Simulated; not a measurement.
Starting structure for the (10-11) surface of crystalline InGaZnO4 (ordered Ga and Zn layers) in its 1x1 cell (cut with top plane O + Zn, bottom plane Ga + O), relaxed from an ideal cut (the real face may reconstruct), with unlike faces, outermost plane spacing 0.22 Å in the ideal cut, from a spin-polarised start.

```xyz
35
Lattice="3.3560 0.0000 0.0000 -1.6780 8.7575 0.0000 0.0000 0.0000 29.5000" Properties=species:S:1:pos:R:3 pbc="T T T"
O      0.0000     0.9422     8.1294
Ga     0.0000     2.9099     8.3484
O      0.0000     4.8941     8.5693
In     0.0000     8.5161     8.9724
O      1.6780     2.8194     9.3131
Zn     1.6780     5.3567     9.5955
O      1.6780     7.3410     9.8164
O      1.6780     0.6207    11.0179
Ga     1.6780     2.5883    11.2370
O      1.6780     4.5726    11.4578
In     1.6780     8.1946    11.8610
O      0.0000     2.4979    12.2017
Zn     0.0000     5.0352    12.4841
O      0.0000     7.0195    12.7050
O      0.0000     0.2992    13.9065
Ga     0.0000     2.2668    14.1255
O      0.0000     4.2511    14.3464
In     0.0000     7.8731    14.7495
O      1.6780     2.1764    15.0902
Zn     1.6780     4.7136    15.3726
O      1.6780     6.6980    15.5935
O      0.0000     8.7351    16.7950
Ga     1.6780     1.9453    17.0141
O      1.6780     3.9296    17.2349
In     1.6780     7.5515    17.6381
O      0.0000     1.8549    17.9788
Zn     0.0000     4.3921    18.2612
O      0.0000     6.3764    18.4821
O      1.6780     8.4136    19.6836
Ga     0.0000     1.6238    19.9026
O      0.0000     3.6081    20.1235
In     0.0000     7.2300    20.5266
O      1.6780     1.5333    20.8673
Zn     1.6780     4.0706    21.1497
O      1.6780     6.0549    21.3706
```

Method: PBE (plane waves to 420 eV, PAW).

Set-up: 35 atoms, Ga5In5O20Zn5, 13.2 Å thick at the start; mesh 8x3x1; 0.025 eV smearing; dipole correction on; all atoms relaxed; held to the part of the start's symmetry that mesh and held atoms allow; spin-polarised from one start with parallel moments (other orders not tried), no spin-orbit, no U.

**Question.** Which atoms move most when this structure relaxes, how far, and what energy is gained?

**Answer.** the energy falls by 1.18 eV. The run ends with a moment of 0.0 μB a cell. Moves over a fifth of the largest (Å, atoms counted from 1):

```tsv
atom	Δx	Δy	Δz
O33	0.00	0.29	0.01
In4	0.00	0.28	0.01
O5	0.00	-0.22	0.14
Zn34	0.00	-0.01	-0.25
O7	0.00	0.08	-0.23
Ga2	0.00	-0.05	0.22
O3	0.00	-0.20	-0.06
In32	0.00	-0.21	0.04
O1	0.00	0.11	-0.15
Zn6	0.00	0.03	-0.18
O29	0.00	-0.05	0.18
O31	0.00	0.12	-0.13
Ga30	0.00	0.00	0.14
Ga9	0.00	0.02	0.12
In25	0.00	0.08	0.08
Zn27	0.00	0.05	-0.09
O8	0.00	-0.04	0.08
O10	0.00	0.02	-0.08
O26	0.00	-0.07	0.05
Ga16	0.00	-0.03	0.07
Ga23	0.00	-0.01	0.08
O35	0.00	-0.07	0.00
In11	0.00	-0.06	0.01
```

Path of the relaxation:

```
step  E − E_final (eV)  largest force component (eV/Å)
----  ----------------  ------------------------------
1                1.176                           1.736
2                0.417                           1.318
4                0.030                           0.166
5                0.015                           0.279
6                0.005                           0.074
7                0.002                           0.045
9                0.000                           0.013
10               0.000                           0.013
```
